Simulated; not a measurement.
Consider a 40-atom cell of (K,Na)(Nb,Ta)O3 started in the perovskite structure, site fractions K 0.500, Na 0.500, Nb 0.500, Ta 0.500, short-range order 0.00 among the nearest mixed sites of the first mixed sublattice (0 is random, a negative value favours unlike neighbours), space group P1 at the end. Its start:

```xyz
40
Lattice="8.0594 0.0047 -0.0053 0.0047 8.0678 -0.0063 -0.0053 -0.0063 8.0680" Properties=species:S:1:pos:R:3 pbc="T T T"
K     -0.0249    -0.0266     0.0343
Na    -0.1527    -0.1508     4.1771
Na    -0.1376     3.8997     0.1558
Na    -0.1258     3.8724     4.1837
K      4.0061    -0.0318     0.0234
K      3.9954    -0.0213     4.0622
Na     3.8796     3.8980     0.1381
K      3.9996     4.0129     4.0614
Ta     1.9594     1.9876     2.0623
Nb     1.9470     1.9563     6.0949
Nb     1.9275     6.0012     2.0862
Nb     1.9559     5.9616     6.1169
Ta     6.0141     1.9797     2.0646
Ta     5.9994     1.9923     6.1004
Nb     5.9837     5.9872     2.0578
Ta     6.0160     5.9948     6.0956
O      2.0321     2.1120    -0.0331
O      2.0173     2.0791     3.9837
O      2.0314     6.0668    -0.0518
O      2.0691     6.0994     3.9821
O      6.0979     2.0910    -0.0331
O      6.0996     2.0775     3.9999
O      6.1463     6.0638    -0.0530
O      6.0981     6.0813     3.9975
O      2.0555     0.0600     1.9596
O      2.0287     0.0527     6.0102
O      2.0373     4.0654     1.9432
O      2.0107     4.0687     5.9893
O      6.0747     0.0553     1.9998
O      6.0946     0.0453     5.9991
O      6.1334     4.0575     1.9686
O      6.1390     4.0635     5.9919
O      0.0218     2.0807     1.9693
O      0.0130     2.0711     5.9989
O      0.0350     6.0987     2.0014
O      0.0269     6.1196     5.9397
O      4.0649     2.1058     1.9580
O      4.0721     2.0869     6.0417
O      4.0819     6.0411     1.9331
O      4.0863     6.0684     6.0234
```

All values below come from PBE (plane waves to 420 eV, PAW). Scalar-relativistic, without spin–orbit coupling; the runs are not spin-polarised; PBE gaps are too small against experiment. Its k-point mesh 3×3×3, Fermi–Dirac width 0.01 eV.

### Question
Predict the alloy's volume, bond lengths and gap.

### Answer
```
Item                                                                                            Result
--------------------------------------------------------  --------------------------------------------
volume per atom                                                                               12.95 Å³
K–O bonds (within 1.22 times the sum of covalent radii)   2.856 Å on average, from 2.755 to 2.950 (48)
Na–O bonds (within 1.22 times the sum of covalent radii)  2.705 Å on average, from 2.565 to 2.828 (27)
O–Ta bonds (within 1.22 times the sum of covalent radii)  2.012 Å on average, from 1.898 to 2.147 (24)
Nb–O bonds (within 1.22 times the sum of covalent radii)  2.015 Å on average, from 1.872 to 2.178 (24)
PBE gap over the mesh and listed points off it                                                 2.26 eV
```
